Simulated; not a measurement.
Consider ZnS in the wurtzite structure (space group P6_3mc, No. 186; a = 3.7823 Å, c = 6.2079 Å).

Level of theory: DFT with PBEsol, PAW potentials and a 420 eV plane-wave cutoff, scalar-relativistic without spin-orbit coupling, earlier PAW set.

Before the change:

The shortest interatomic distance comes out as 2.319 Å and the electron mass comes out as 0.16, 0.18, 0.18 mₑ (at Γ). The valence-band top at Γ is 0.00, 0.00, -0.09 eV.

It is then changed as follows: cell and atoms relaxed at a pressure of 18 GPa.

Task: What does the calculation give for the shortest interatomic distance after the change?

Result: The shortest interatomic distance drops by 0.1226 Å (2.319 Å → 2.197 Å).

Task: Predict the new electron mass.

Result: The electron mass (principal values) changes from 0.16, 0.18, 0.18 mₑ (at Γ) to 0.17, 0.22, 0.22 mₑ (at Γ).

Task: Predict the new valence-band top at Γ.

Result: The valence-band top at Γ (three highest levels, from the VBM) goes from 0.00, 0.00, -0.09 eV to 0.00, 0.00, -0.19 eV.

The levels and masses belong to the bands next to the band gap. Load acts through the strain it causes; cell and atoms are relaxed under it. Effective masses come from finite differences of ±0.01 Å⁻¹. Stability against distortions was not tested. Tetrahedral semiconductors of this kind turn to denser phases somewhere between about 1 and 50 GPa; those were not computed, so compressed cells here can lie past the real transition.
